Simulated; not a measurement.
# HgSe, response to strain

Start from HgSe in the zinc blende structure (space group F-43m, No. 216; a = 6.260 Å). Axes: x, y, z lie along the cube axes.

Strains are applied to the cell and any free atomic positions relax; under biaxial strain the out-of-plane vector relaxes too.

Level of theory: PBE, without spin-orbit coupling.

Candidates:
(a) biaxial strain +2.00 %, plane normal [001], relaxed out of plane
(b) biaxial strain +3.00 %, plane normal [001], relaxed out of plane
(c) biaxial strain −3.00 %, plane normal [001], relaxed out of plane
(d) biaxial strain +2.50 %, plane normal [001], relaxed out of plane

Notes on the quantities. energy relative to the base: free energy F.

Order them by energy relative to the base, highest first.

(c) biaxial strain −3.00 %, plane normal [001], relaxed out of plane (+6.5 meV/atom), (b) biaxial strain +3.00 %, plane normal [001], relaxed out of plane (+5.9 meV/atom), (d) biaxial strain +2.50 %, plane normal [001], relaxed out of plane (+4.1 meV/atom), (a) biaxial strain +2.00 %, plane normal [001], relaxed out of plane (+2.7 meV/atom)

Stability against distortions was not tested. All final runs are without spin polarisation.
